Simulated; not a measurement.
# Hypothetical fluorite HfSi2 under a change: uniaxial strain ε_zz = −1.20 %

Consider HfSi$_{2}$ in the fluorite structure (space group Fm-3m, No. 225; a = 6.182 Å; a hypothetical phase, not in the database extracts checked; relaxed with 0.1 eV smearing). Axes: x, y, z lie along the cube axes.

The change: the cell is compressed by 1.20 % along z with no lateral relaxation, atoms relaxed at fixed cell.

Calculations: DFT with PBEsol, PAW potentials and a 420 eV plane-wave cutoff, no spin-orbit coupling. Γ-centred 16×16×16 mesh, Fermi–Dirac width 0.1 eV.

```tsv
quantity	base	changed	shift
volume per atom	19.69 Å³	19.46 Å³	-0.236 Å³
space group	Fm-3m (No. 225)	I4/mmm (No. 139)	–
shortest interatomic distance	2.677 Å	2.666 Å	-0.011 Å
energy relative to the base (free energy F)	0 meV/atom	+0.1 meV/atom	+0.1 meV/atom
band gap	zero	zero	–
stress (xx, yy, zz, yz, xz, xy; compression positive)	–	(1.6, 1.6, 0.1, 0.0, 0.0, 0.0) GPa	–
```

Final structure:

```
CELL_PARAMETERS angstrom
      0.00000     3.09117     3.05408
      3.09117     0.00000     3.05408
      3.09117     3.09117     0.00000
ATOMIC_POSITIONS crystal
  Hf 0.00000 0.00000 0.00000
  Si 0.25000 0.25000 0.25000
  Si 0.75000 0.75000 0.75000
```

The lateral stress far exceeds the axial one, so C12 > C11: the cubic structure is unstable against tetragonal shear and is held here by symmetry. Stability against other distortions was not tested. All final runs are without spin polarisation.
